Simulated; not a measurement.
Worked example: self-consistent single point of SnO2 (Imma, 12 atoms in the cell) in the unnamed code

Level of theory: HSE06, default PAW files made with PBE (plane waves; the unnamed code).

The input file:

Unnamed-code input:
```yaml
crystal:
  lattice:
    - [-3.173521, 3.335254, 3.334815]
    - [3.173521, -3.335254, 3.334815]
    - [3.173521, 3.335254, -3.334815]
  atoms:
    - { symbol: Sn, position_ang: [0.000000, 5.002881, 1.643397] }
    - { symbol: Sn, position_ang: [3.173521, -1.667627, 1.691418] }
    - { symbol: Sn, position_ang: [1.586761, 1.667627, 1.667407] }
    - { symbol: Sn, position_ang: [-1.586761, 1.667627, 1.667407] }
    - { symbol: O, position_ang: [1.604024, 1.667627, -0.376834] }
    - { symbol: O, position_ang: [1.569497, 1.667627, 3.711649] }
    - { symbol: O, position_ang: [4.743018, 1.667627, -0.376834] }
    - { symbol: O, position_ang: [-1.569497, 1.667627, 3.711649] }
    - { symbol: O, position_ang: [3.173521, 2.958437, 1.694486] }
    - { symbol: O, position_ang: [0.000000, 0.376817, 1.640329] }
    - { symbol: O, position_ang: [3.173521, 0.376817, 1.694486] }
    - { symbol: O, position_ang: [-0.000000, 2.958437, 1.640329] }
basis:
  ecutwfc: 420.0
kpoints:
  mp_grid: { grid: [3, 3, 3], shift: [0.5, 0.5, 0.5] }
hamiltonian:
  xc: hse06
  pseudopotentials: { kind: paw }
scf:
  occupations: { method: gaussian, width: 0.05 }
output:
  forces: true
  eigenvalues: true
  stress: true
```

Output (repeated stretches shortened):

```
WARN the atoms were moved onto the symmetric positions of the space group found under crystal.symmetry.tolerance 1.0e-5 (fractional …
WARN output.stress: scf.convergence.dr2_threshold = 1e-7 eV (the SCF's general default) is looser than the 1.2e-9 eV advised for a printed stress (1e-10 eV for …
WARN output.stress: scf.exx.energy_threshold = 1e-6 eV is looser than the 1.2e-7 eV advised for a stress under a hybrid functional (1e-8 eV for each atom of …
WARN dft: RAYON_NUM_THREADS=1 ignored (pool sized by the plan → 1); use --threads N
Pseudopotentials: kind: paw
Pseudopotential: Sn, paw, valence charge 14
Pseudopotential: O, paw, valence charge 6
Crystal: 12 atoms, lattice volume = 141.189 Å³
Basis set: ecut = 420 eV, 2779 PW (Γ), exchange–correlation on 80×80×80 points (8 copies of the dense FFT grid, shifted against one another)
Bands: 64, of which v1, the nominal top of the filled ones, is band 52 counted from 1 (51 counted from 0)
Symmetry: 8 space group operations
Space group: Imma (ITA 74), of the structure as read, at distance tolerance 5.2e-5 Å
k-points: 8 of 27
PAW frozen core: Sn, regenerated for the run's functional, and the local potential with it
PAW frozen core: O, regenerated for the run's functional, and the local potential with it
Initial density: superposition of atomic densities (neutral atoms: chi_scale 0, normalization atom), corrected by the library's trained network
Initial wavefunctions: pseudopotential atomic-orbital guess
Eigensolver: davidson
Functional: x = pbe(κ = 0.804, μ = 0.2195149727645171), c = pbe(β = 0.06672455060314922), warm-up for x = pbe(κ = 0.804, μ = 0.2195149727645171) + 0.25 (exact − pbe) at short range (hse, ω = 0.20786987370883472 Å⁻¹), c = pbe(β = [...]
   [... inner SCF lines left out ...]
SCF 1 stopped early in 2 iterations: F = -28635.564227 eV  dr2 = 4.32e-4
Functional: x = pbe(κ = 0.804, μ = 0.2195149727645171) + 0.25 (exact − pbe) at short range (hse, ω = 0.20786987370883472 Å⁻¹), c = pbe(β = 0.06672455060314922); HSE06 as pw.x's `hse` composes it (authors' and Libxc's form: `xc: wpbeh`)
Exchange kernel: α = 0.2500, screened, ω = 0.2079 Å⁻¹, Wigner–Seitz truncation, v(0) = 1036.8247 eV·Å³, q-mesh 3×3×3, nearest image of the exchange supercell L = 17.05 Å, pair-density grid 24×24×24, without the augmentation charges, whose exchange [...]
SCF 2 stopped early in 6 iterations: F = -28651.038497 eV  dr2 = 8.58e-6
hybrid outer 1: dexx = +4.877e-2 eV, tail = 2.40e-4 eV
Exchange kernel: α = 0.2500, screened, ω = 0.2079 Å⁻¹, Wigner–Seitz truncation, v(0) = 1036.8247 eV·Å³, q-mesh 3×3×3, nearest image of the exchange supercell L = 17.05 Å, pair-density grid 24×24×24, without the augmentation charges, whose exchange [...]
SCF 3 converged in 6 iterations: F = -28651.037173 eV  dr2 = 2.59e-9
hybrid outer 2: dexx = +2.529e-6 eV, tail = 6.57e-8 eV, Δε = 3.82e-3 eV (about 9.87e-5 eV left of the loop's levels), ΔF = 5.93e-4 eV/Å (tail 2.10e-4)
hybrid SCF converged: 2 outer / 12 inner (+2 warm-up), last move |dexx| = 2.53e-6 eV, tail = 6.57e-8 eV
Stability not checked (fock_operator)
Free energy (F): -28651.037172 eV
Frozen-core exchange: fock
Harris-Foulkes:  -28651.037172 eV  (|F-HF|=1.61e-9)
Internal energy: -28651.037172 eV  (E = F + TS)
E sigma→0 (E₀):  -28651.037172 eV
Fermi energy:    10.423960 eV
--- Per-component energies (eV) ---
  E_band       = -419.361494
  E_kinetic    = 2178.367163
  E_local      = -5660.120130  (includes V_loc(G=0)·N_el)
  E_nonlocal   = 258.260945
  E_hartree    = 2970.748003
  E_xc         = -1665.743359
  E_vxc        = -897.692333  (∫ρ·V_xc dr)
  E_exx        = -305.207384  (= α·E_x^exact, valence–valence)
  E_paw        = -18023.069576  (= ΣΔE_a)
  E_vpaw       = -1629.276403  (= ΣTr[D̂ρ^β])
  E_aug_tail   = 0.019861  (compensation charges beyond the density's cutoff)
  E_ewald      = -8405.114907
  E_core_change = 0.822213  (= ΣΔE_core)
  E_smearing   = -0.000000  (= −TS)
  E_closure    = -0.000001  (closes the sum)
  Σ components = -28651.037172   (vs F -28651.037172, Δ=0.00e0)
--- Forces (eV/Å), atoms counted from 1 ---
  atom   1  Sn     0.00000000     0.00000000     0.06534899
  atom   2  Sn     0.00000000     0.00000000    -0.06534899
  atom   3  Sn     0.00000000     0.00000000    -0.00000000
  atom   4  Sn    -0.00000000     0.00000000    -0.00000000
  atom   5  O     -0.02248340     0.00000000     0.13261570
  atom   6  O      0.02248340     0.00000000    -0.13261570
  atom   7  O      0.02248340     0.00000000     0.13261570
  atom   8  O     -0.02248340     0.00000000    -0.13261570
  atom   9  O      0.00000000     0.12989323    -0.03779824
  atom  10  O      0.00000000    -0.12989323     0.03779824
  atom  11  O      0.00000000    -0.12989323    -0.03779824
  atom  12  O      0.00000000     0.12989323     0.03779824
  max |Σ_I F_I| component: 4.16e-17 eV/Å
--- Stress (GPa, compression-positive) ---
        5.294345       0.000000       0.000000
        0.000000       4.593903       0.000000
        0.000000       0.000000       4.626633
  P = ⅓ Tr σ = 4.8383 GPa (48.383 kbar)
  The stress holds the Pulay correction. Without it, at fixed plane waves, as pw.x and ABINIT print it: P = 4.1472 GPa
--- Band table (eV; the first three rows and the last of 8) ---
  k-point 0: bands = ["-13.8924", "-13.8921", "-13.8728", "-13.5029", "-13.1713", "-13.1094", "-13.1088", "-13.0839", "-12.7732", "-12.7601", "-12.6778", "-12.6774", "-12.6585", "-12.6305", "-12.6305", "-12.6160", "-12.6103", "-12.6102", "-12.5888", [...]
  k-point 1: bands = ["-14.0779", "-14.0454", "-13.8743", "-13.3639", "-13.3161", "-13.0026", "-12.8900", "-12.8832", "-12.8665", "-12.8318", "-12.6830", "-12.6802", "-12.6801", "-12.6151", "-12.6108", "-12.6044", "-12.5610", "-12.5539", "-12.5532", [...]
  k-point 2: bands = ["-14.0410", "-14.0406", "-13.7848", "-13.7843", "-12.9919", "-12.9918", "-12.8843", "-12.8841", "-12.8485", "-12.8479", "-12.6833", "-12.6827", "-12.6393", "-12.6390", "-12.6137", "-12.6135", "-12.5607", "-12.5601", "-12.5514", [...]
  k-point 7: bands = ["-13.8759", "-13.8753", "-13.8608", "-13.8601", "-13.3019", "-13.3013", "-12.8919", "-12.8917", "-12.8197", "-12.8193", "-12.6737", "-12.6730", "-12.6353", "-12.6349", "-12.6210", "-12.6207", "-12.5646", "-12.5631", "-12.5531", [...]
```

The run converged, with 14 iterations in all over 3 SCF loops.

The starting cell comes from a database of computed structures (which also holds hypothetical and non-ambient phases and stackings), without a prior relaxation at this level. Its lattice was rescaled by a random factor within 2.5 % of one. With a pressure of about 5 GPa the cell is away from its equilibrium volume at this level. The unnamed code's pressure includes its estimate of the finite-basis (Pulay) stress. Without the estimate this run gives 4.15 GPa. The gap on this run's shifted mesh is 4.59 eV. Another mesh or the band path of this cell gives a smaller gap, so the gap is not converged in the mesh.

Cost on one core of a shared machine: roughly 60 s.
